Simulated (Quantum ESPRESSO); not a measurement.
Output of a Quantum ESPRESSO run (abridged):

```
     Message from routine setup:
     using ibrav=0 with symmetry is DISCOURAGED, use correct ibrav instead
     G-vector sticks info
     --------------------
     sticks:   dense  smooth     PW     G-vecs:    dense   smooth      PW
     Sum        2359    1173    337               247343    87401   13151

     bravais-lattice index     =            0
     lattice parameter (alat)  =      10.3558  a.u.
     unit-cell volume          =    2558.5346 (a.u.)^3
     number of atoms/cell      =           30
     number of atomic types    =            3
     number of electrons       =       240.00
     number of Kohn-Sham states=          128
     kinetic-energy cutoff     =      40.0000  Ry
     charge density cutoff     =     320.0000  Ry
     scf convergence threshold =      1.0E-10
     mixing beta               =       0.7000
     number of iterations used =            8  plain     mixing
     Exchange-correlation= SLA  PW   PSX  PSC
                           (   1   4  10   8   0   0   0)

     crystal axes: (cart. coord. in units of alat)
               a(1) = (   0.867032  -0.498252   0.000000 )
               a(2) = (   0.867032   0.498252   0.000000 )
               a(3) = (  -0.003318   0.000000   2.666426 )

     reciprocal axes: (cart. coord. in units 2 pi/alat)
               b(1) = (  0.576680 -1.003508  0.000718 )
               b(2) = (  0.576680  1.003508  0.000718 )
               b(3) = ( -0.000000  0.000000  0.375034 )

     ./hf_pbesol_v1.uspp.F.UPF
     Pseudo is Ultrasoft + core correction, Zval = 12.0
     Using radial grid of  921 points,  8 beta functions with:
     Q(r) pseudized with  6 coefficients,  rinner =    1.200   1.200   1.200
                                                       1.200   1.200   1.200
                                                       1.200

     ./n_pbesol_v1.2.uspp.F.UPF
     Pseudo is Ultrasoft + core correction, Zval =  5.0
   [... lines left out ...]
         5        Hf     tau(   5) = (  0.3230500  0.3222100  0.8099000  )
         6        Hf     tau(   6) = (  0.6769500  0.6777900  0.1901000  )
   [... 19 lines left out ...]
        26        O      tau(  26) = (  0.6654500  0.3556500  0.0819500  )
        27        O      tau(  27) = (  0.3556500  0.6654500  0.5819500  )
        28        O      tau(  28) = (  0.6443500  0.3345500  0.4180500  )
        29        O      tau(  29) = (  0.6886600  0.3113400  0.7500000  )
        30        O      tau(  30) = (  0.3113400  0.6886600  0.2500000  )

     number of k points=     4
                       cart. coord. in units 2pi/alat
        k(    1) = (   0.0000000   0.0000000   0.0000000), wk =   0.2222222
        k(    2) = (   0.1922266   0.3345028   0.0002392), wk =   0.8888889
        k(    3) = (   0.3844532   0.0000000   0.0004784), wk =   0.4444444
        k(    4) = (  -0.0000000  -0.6690055  -0.0000000), wk =   0.4444444

     Dense  grid:   247343 G-vectors     FFT dimensions: (  60,  60, 160)

     Smooth grid:    87401 G-vectors     FFT dimensions: (  45,  45, 120)

     Initial potential from superposition of free atoms

     starting charge     215.9999, renormalised to     240.0000

     negative rho (up, down):  1.430E+00 0.000E+00
     Self-consistent Calculation

     iteration #  1     ecut=    40.00 Ry     beta= 0.70
     Davidson diagonalization with overlap

---- Real-time Memory Report at c_bands before calling an iterative solver
          1616 MiB given to the printing process from OS
           315 MiB allocation reported by mallinfo(arena+hblkhd)
------------------
     ethr =  1.00E-02,  avg # of iterations =  2.0

     negative rho (up, down):  1.309E+00 0.000E+00

     total energy              =   -2333.41365865 Ry
     estimated scf accuracy    <      20.45198670 Ry

     iteration #  2     ecut=    40.00 Ry     beta= 0.70
     Davidson diagonalization with overlap

---- Real-time Memory Report at c_bands before calling an iterative solver
          1824 MiB given to the printing process from OS
           364 MiB allocation reported by mallinfo(arena+hblkhd)
------------------
     ethr =  8.52E-03,  avg # of iterations =  5.2

     negative rho (up, down):  1.323E+00 0.000E+00

     total energy              =   -2334.55702115 Ry
   [... lines left out ...]
     estimated scf accuracy    <       0.74449857 Ry

   [... 15 blocks of this kind left out ...]

     iteration # 19     ecut=    40.00 Ry     beta= 0.70
     Davidson diagonalization with overlap

---- Real-time Memory Report at c_bands before calling an iterative solver
          1861 MiB given to the printing process from OS
           385 MiB allocation reported by mallinfo(arena+hblkhd)
------------------
     ethr =  1.69E-13,  avg # of iterations =  3.8

     negative rho (up, down):  1.370E+00 0.000E+00

     total energy              =   -2340.96855931 Ry
     estimated scf accuracy    <          1.2E-10 Ry

     iteration # 20     ecut=    40.00 Ry     beta= 0.70
     Davidson diagonalization with overlap

---- Real-time Memory Report at c_bands before calling an iterative solver
          1861 MiB given to the printing process from OS
           385 MiB allocation reported by mallinfo(arena+hblkhd)
------------------
     ethr =  1.00E-13,  avg # of iterations =  2.0

     negative rho (up, down):  1.370E+00 0.000E+00
     End of self-consistent calculation

          k = 0.0000 0.0000 0.0000 ( 10959 PWs)   bands (ev):

   -49.0160 -49.0156 -49.0028 -49.0024 -48.9376 -48.9375 -48.9099 -48.9096
   -48.8853 -48.8848 -48.8791 -48.8787 -18.0343 -18.0192 -17.9316 -17.9287
   -17.8955 -17.8943 -17.8942 -17.8941 -17.8842 -17.8630 -17.8593 -17.8583
   -17.8376 -17.8221 -17.8077 -17.8069 -17.7812 -17.7534 -17.6664 -17.6567
   -17.6454 -17.6238 -17.5830 -17.5686 -17.5681 -17.5536 -17.5412 -17.5369
   -17.5067 -17.4997 -17.4911 -17.4907 -17.4886 -17.4860 -17.4434 -17.4404
    -5.9276  -5.8032  -5.6790  -5.4967  -5.3128  -5.2516  -1.4303  -1.1882
    -1.0628  -0.4418  -0.3142  -0.2938  -0.2785  -0.0948   0.0671   0.1560
     0.1940   0.2127   6.4625   6.9019   6.9362   7.1433   7.1972   7.3134
     7.3474   7.4393   7.5018   7.5460   7.6872   7.8111   7.8122   7.9352
     8.1467   8.1592   8.2588   8.2818   8.3026   8.3545   8.4285   8.5025
     8.5281   8.7727   8.9027   8.9185   9.1530   9.1893   9.1984   9.2829
     9.4111   9.5482   9.5873   9.7376   9.8689  10.0423  10.1078  10.1339
    10.2127  10.3477  10.3674  10.5004  10.5654  10.7259  10.7960  10.8677
    11.0553  11.1857  11.2334  11.3820  11.3863  11.6155  11.7475  11.8038
    14.6348  15.3670  15.3932  15.5731  15.5936  15.8227  15.8612  15.9550

     occupation numbers
     1.0000   1.0000   1.0000   1.0000   1.0000   1.0000   1.0000   1.0000
     1.0000   1.0000   1.0000   1.0000   1.0000   1.0000   1.0000   1.0000
     1.0000   1.0000   1.0000   1.0000   1.0000   1.0000   1.0000   1.0000
     1.0000   1.0000   1.0000   1.0000   1.0000   1.0000   1.0000   1.0000
     1.0000   1.0000   1.0000   1.0000   1.0000   1.0000   1.0000   1.0000
     1.0000   1.0000   1.0000   1.0000   1.0000   1.0000   1.0000   1.0000
     1.0000   1.0000   1.0000   1.0000   1.0000   1.0000   1.0000   1.0000
     1.0000   1.0000   1.0000   1.0000   1.0000   1.0000   1.0000   1.0000
     1.0000   1.0000   1.0000   1.0000   1.0000   1.0000   1.0000   1.0000
     1.0000   1.0000   1.0000   1.0000   1.0000   1.0000   1.0000   1.0000
     1.0000   1.0000   1.0000   1.0000   1.0000   1.0000   1.0000   1.0000
   [... lines left out ...]
     highest occupied, lowest unoccupied level (ev):    11.8472   14.1376
!    total energy              =   -2340.96855931 Ry
   [... lines left out ...]

     negative rho (up, down):  1.370E+00 0.000E+00

     Forces acting on atoms (cartesian axes, Ry/au):

     atom    1 type  1   force =     0.00059599   -0.00181778    0.00015594
     atom    2 type  1   force =    -0.00059599    0.00181778   -0.00015594
     atom    3 type  1   force =    -0.00059599   -0.00181778   -0.00015594
     atom    4 type  1   force =     0.00059599    0.00181778    0.00015594
     atom    5 type  1   force =     0.00010493   -0.00232283    0.00437493
     atom    6 type  1   force =    -0.00010493    0.00232283   -0.00437493
   [... 19 lines left out ...]
     atom   26 type  3   force =     0.00051738    0.00029048    0.00106162
     atom   27 type  3   force =     0.00051738   -0.00029048    0.00106162
     atom   28 type  3   force =    -0.00051738    0.00029048   -0.00106162
     atom   29 type  3   force =     0.00000000   -0.00287529    0.00000000
     atom   30 type  3   force =     0.00000000    0.00287529    0.00000000

     Total force =     0.015443     Total SCF correction =     0.000009

     negative rho (up, down):  1.370E+00 0.000E+00
          total   stress  (Ry/bohr**3)                   (kbar)     P=      -59.32
  -0.00040742   0.00000000   0.00000241          -59.93        0.00        0.35
   0.00000000  -0.00041014   0.00000000            0.00      -60.33        0.00
   0.00000241   0.00000000  -0.00039222            0.35        0.00      -57.70

   JOB DONE.
```

### Question
Reconstruct the input of this run.

### Answer
Other spellings and defaults could give the same log, and not every line can be read from it. The input that was run (DFT, PBEsol, plane waves, GBRV 1.5 ultrasoft (PBESOL) pseudopotentials):

```fortran
&CONTROL
  calculation = 'scf'
  prefix = 'scf'
  outdir = './tmp/'
  pseudo_dir = './'
  verbosity = 'high'
  tprnfor = .true.
  tstress = .true.
/
&SYSTEM
  ibrav = 0
  nat = 30
  ntyp = 3
  ecutwfc = 40
  ecutrho = 320
  occupations = 'fixed'
  nbnd = 128
/
&ELECTRONS
  conv_thr = 1.0d-10
/
ATOMIC_SPECIES
Hf   178.4900  hf_pbesol_v1.uspp.F.UPF
N     14.0070  n_pbesol_v1.2.uspp.F.UPF
O     15.9990  o_pbesol_v1.2.uspp.F.UPF
ATOMIC_POSITIONS {crystal}
Hf    0.0037500000    0.9997500000    0.6429500000
Hf    0.9962500000    0.0002500000    0.3570500000
Hf    0.0002500000    0.9962500000    0.8570500000
Hf    0.9997500000    0.0037500000    0.1429500000
Hf    0.3230500000    0.3222100000    0.8099000000
Hf    0.6769500000    0.6777900000    0.1901000000
Hf    0.6777900000    0.6769500000    0.6901000000
Hf    0.3222100000    0.3230500000    0.3099000000
Hf    0.3217200000    0.3260800000    0.5240300000
Hf    0.6782800000    0.6739200000    0.4759700000
Hf    0.6739200000    0.6782800000    0.9759700000
Hf    0.3260800000    0.3217200000    0.0240300000
N     0.9963800000    0.7084000000    0.7519100000
N     0.0036200000    0.2916000000    0.2480900000
N     0.2916000000    0.0036200000    0.7480900000
N     0.7084000000    0.9963800000    0.2519100000
N     0.6319500000    0.0439700000    0.9177000000
N     0.3680500000    0.9560300000    0.0823000000
N     0.9560300000    0.3680500000    0.5823000000
N     0.0439700000    0.6319500000    0.4177000000
N     0.6611200000    0.9654600000    0.5846300000
N     0.3388800000    0.0345400000    0.4153700000
N     0.0345400000    0.3388800000    0.9153700000
N     0.9654600000    0.6611200000    0.0846300000
O     0.3345500000    0.6443500000    0.9180500000
O     0.6654500000    0.3556500000    0.0819500000
O     0.3556500000    0.6654500000    0.5819500000
O     0.6443500000    0.3345500000    0.4180500000
O     0.6886600000    0.3113400000    0.7500000000
O     0.3113400000    0.6886600000    0.2500000000
K_POINTS {automatic}
3 3 1  0 0 0
CELL_PARAMETERS {angstrom}
   4.7513700000    -2.7304400000     0.0000000000
   4.7513700000     2.7304400000     0.0000000000
  -0.0181840000     0.0000000000    14.6121190000
```

The starting cell comes from a database of computed structures (which also holds hypothetical and non-ambient phases and stackings), without a prior relaxation at this level. Spin-orbit coupling is off. With a pressure of about -6 GPa the cell is away from its equilibrium volume at this level.
